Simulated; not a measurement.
Molecules adsorbed on beta-cristobalite SiO2(100) with geminal silanols

Surface: beta-cristobalite SiO2(100) with geminal silanols, 2x2 cell, lowest Si atoms H-capped and held; cell 10.3 x 10.3 Å; in-plane lattice constant set by hand; about 5 Å thick over the host's atoms, 20 atoms held. Level of theory: PBE-D3(BJ) (plane waves to 420 eV, PAW). Energies are static, against the free molecule and the relaxed surface, one molecule a surface cell, each from one prepared geometry; negative means bound. Cells are small and meshes coarse, so shifts of a tenth of an eV are possible. Spin was allowed only where an open shell was expected (on metallic slabs mostly not); no spin-orbit coupling or Hubbard U.

```tsv
molecule	D3 part (eV)	adsorption energy (eV)
BDMAS	-0.56	-0.90
GeH4	-0.22	-0.28
BCl3	-0.47	-0.79
BH3	-0.24	-1.12
HBr	-0.21	-0.53
AlCl3	-0.48	-1.81
MoF6	-0.26	?
```

Question: Fit the adsorption energy against its dispersion part for the complete rows, predict the missing entry, and say how much of the binding the dispersion term explains on this surface.

Answer: Means: D3 part -0.363, adsorption energy -0.905 eV; sum of products of deviations 0.2129, sum of squared deviations of the D3 part 0.1229; slope 1.73, intercept -0.28 eV, scatter 0.42 eV (root mean square). Prediction: 1.73 x (-0.26) + (-0.28) = -0.73 eV; computed: -0.35 eV, a miss of 0.38 eV. The scatter is nearly the spread of the energies (0.48 eV), so the dispersion part explains little of the differences here.

Here BDMAS is SiH2(NMe2)2; AlCl3 is the monomer; BH3 is the monomer. The cristobalite slab is an idealised model of a hydroxylated silica surface, not a relaxed bulk phase.
